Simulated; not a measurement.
# A computed series for Cs2AgBiBr6: element substitutions

The parent structure is Cs$_{2}$AgBiBr$_{6}$ (space group Fm-3m, No. 225; a = 11.477 Å).

Each row replaces one element on all its sites; cell and atoms are relaxed.

The values are results of an electronic-structure code, PBE, PAW, cutoff 420 eV, no SOC, earlier PAW set, not measurements.

| variant | band gap | shortest interatomic distance |
|---|---|---|
| base | 1.33 eV | 2.854 Å |
| Br → F | 2.76 eV | 2.282 Å |
| Bi → Pb | zero | 2.788 Å |
| Ag → Cd | zero | 2.896 Å |

Spin-orbit coupling, missing from the scalar runs, can matter with Bi. Whether these cells are dynamically stable was not tested. As relaxed here, Cs2AgPbBr6 and Cs2CdBiBr6 are hypothetical phases, not in the database extracts checked. For Cs2AgBiF6 in this form, whether it has been made was not checked. No Hubbard U is applied, and correlation can decide whether such a compound is a metal. All final runs are without spin polarisation. An odd electron count without spin: Cs2AgPbBr6 and Cs2CdBiBr6.
